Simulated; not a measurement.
TlBiS2: pressure series

Base system: TlBiS$_{2}$ (space group R-3m, No. 166; a = 4.0853 Å, c = 21.6959 Å (hexagonal axes)).

Cell and atoms are relaxed at each pressure.

Calculations: PBEsol, PAW, 420 eV (no spin-orbit coupling).

Notes on the quantities. enthalpy: H = E + PV relative to the base's energy.

```json
[
 {"case": "base", "band gap": "0.15 eV", "density": "7.59 g/cm³", "enthalpy": "–"},
 {"case": "pressure −2 GPa", "band gap": "0.35 eV", "density": "7.23 g/cm³", "enthalpy": "-0.33 eV/atom"},
 {"case": "pressure −1 GPa", "band gap": "0.25 eV", "density": "7.42 g/cm³", "enthalpy": "-0.16 eV/atom"},
 {"case": "pressure 0.9 GPa", "band gap": "0.08 eV", "density": "7.73 g/cm³", "enthalpy": "+0.15 eV/atom"},
 {"case": "pressure 2.1 GPa", "band gap": "zero", "density": "7.90 g/cm³", "enthalpy": "+0.34 eV/atom"},
 {"case": "pressure 4.5 GPa", "band gap": "zero", "density": "…", "enthalpy": "+0.70 eV/atom"},
 {"case": "pressure 9 GPa", "band gap": "zero", "density": "8.72 g/cm³", "enthalpy": "+1.36 eV/atom"},
 {"case": "pressure 22.5 GPa", "band gap": "zero", "density": "10.06 g/cm³", "enthalpy": "+3.15 eV/atom"},
 {"case": "pressure 30 GPa", "band gap": "zero", "density": "10.77 g/cm³", "enthalpy": "+4.04 eV/atom"}
]
```

Complete the table.


- pressure 4.5 GPa, density: 8.21 g/cm³

The mesh was chosen for an insulator and is coarse for the gapless case. With Bi and Tl present, leaving out spin-orbit coupling can change the band edges. Load acts through the strain it causes; cell and atoms are relaxed under it. Stability against distortions was not tested. Between 9 and 22.5 GPa the cell changes shape within the same space group: it shrinks strongly in the plane of the layers but lengthens along c, and this goes on to 30 GPa, so the densities there are not those of a simply compressed starting structure. Other competing high-pressure phases were not computed. The final runs are not spin-polarised. Gaps under 0.05 eV, about the width of the smearing, are given as zero. The zero or small gap of TlBiS2 can change with the level of theory.
